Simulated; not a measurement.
Worked example: self-consistent single point of NiAl (P1, 2 atoms in the cell) in the unnamed code.

Method of the run: revPBE, PAW files made with PBE (plane waves; the unnamed code).

```
NiAl
1.0
    2.89000     0.00000     0.00000
    0.00000     2.89000     0.00000
    0.00000     0.00000     2.89000
Al Ni
1 1
Cartesian
  1.44617   1.44443   1.45116
 -0.00117   0.00057  -0.00616
```

Reference input (self-consistent single point, DFT, PBE, plane waves, PAW files): kpoints.mp_grid.grid = 11 11 11; hamiltonian.xc = pbe; hamiltonian.pseudopotentials = {kind: paw} (an earlier, softer set of the program's PAW files); scf.occupations.method = cold; scf.occupations.width = 0.1 eV. This run's input differs from it in these lines:

Unnamed-code input:
```diff
@@ -11,3 +11,3 @@
 hamiltonian:
-  xc: pbe
+  xc: revpbe
   pseudopotentials: { paw: { folder: ./paw }, kind: paw }
```

Output (repeated stretches shortened):

```
SCF iter   1: F=—  HF=-6384.626920 eV  |F-HF|=—  |Δ(HF+E_count)|=         —  Δρ=1.04e-1  dr2=2.28e0  ethr=3.10e-3  ⟨swp⟩=4.1  Hψ=44232  notcnv=0
all-band conjugate gradients solve this SCF's bands
preconditioner: auto → none
SCF iter   2: F=—  HF=-6384.424137 eV  |F-HF|=—  |Δ(HF+E_count)|=   2.03e-1  S|Δr|=    0.00e0  Δρ=6.39e-2  dr2=1.04e0  ethr=3.10e-3  ⟨swp⟩=2.0  Hψ=18042  notcnv=0  defer=232
   [... lines left out ...]
SCF iter   6: F=—  HF=-6384.196837 eV  |F-HF|=—  |Δ(HF+E_count)|=   1.46e-5  S|Δr|=    0.00e0  Δρ=2.10e-4  dr2=8.00e-6  ethr=6.47e-7  ⟨swp⟩=1.0  Hψ=9849  notcnv=0  defer=232
SCF iter   7: F=—  HF=-6384.196816 eV  |F-HF|=—  |Δ(HF+E_count)|=   2.03e-5  S|Δr|=    0.00e0  Δρ=2.67e-5  dr2=1.35e-7  ethr=3.81e-8  ⟨swp⟩=1.5  Hψ=11512  notcnv=0  defer=232
SCF iter   8: F=-6384.196816 eV  HF=-6384.196816 eV  |F-HF|=2.36e-10  |Δ(HF+E_count)|=   9.18e-9  S|Δr|=    0.00e0  Δρ=1.68e-6  dr2=3.94e-10  ethr=4.76e-10  ⟨swp⟩=5.7  Hψ=34882  notcnv=0
SCF 1 converged in 8 iterations: F = -6384.196816 eV  dr2 = 3.94e-10
Stability not checked (fill_not_monotonic)
Free energy (F): -6384.196816 eV
Internal energy: -6384.196688 eV  (E = F + TS)
E sigma→0 (E₀):  -6384.196774 eV
Entropy (-TS):   -0.000128 eV (-0.064 meV/atom)
Fermi energy:    13.812480 eV
--- Forces (eV/Å), atoms counted from 1 ---
  atom   1  Al    -0.01397466     0.00681467    -0.07330548
  atom   2  Ni     0.01397468    -0.00681468     0.07330562
--- Stress (GPa, compression-positive) ---
        3.523585      -0.000378       0.004068
       -0.000378       3.523803      -0.001984
        0.004068      -0.001984       3.516001
  P = ⅓ Tr σ = 3.5211 GPa (35.211 kbar)
  The stress holds the Pulay correction. Without it, at fixed plane waves, as pw.x and ABINIT print it: P = 3.4485 GPa
```

The run converged in 8 iterations. Against the reference run the pressure goes from 0.69 to 3.52 GPa and the largest force hardly changes (0.072 to 0.075 eV/Å).

The starting cell has typed, rounded lattice constants, without a prior relaxation at this level. Its atoms were displaced at random from the sites of space group no. 221. Spin polarisation is off. With a pressure of about 4 GPa the cell is away from its equilibrium volume at this level. The unnamed code's pressure includes its estimate of the finite-basis (Pulay) stress.
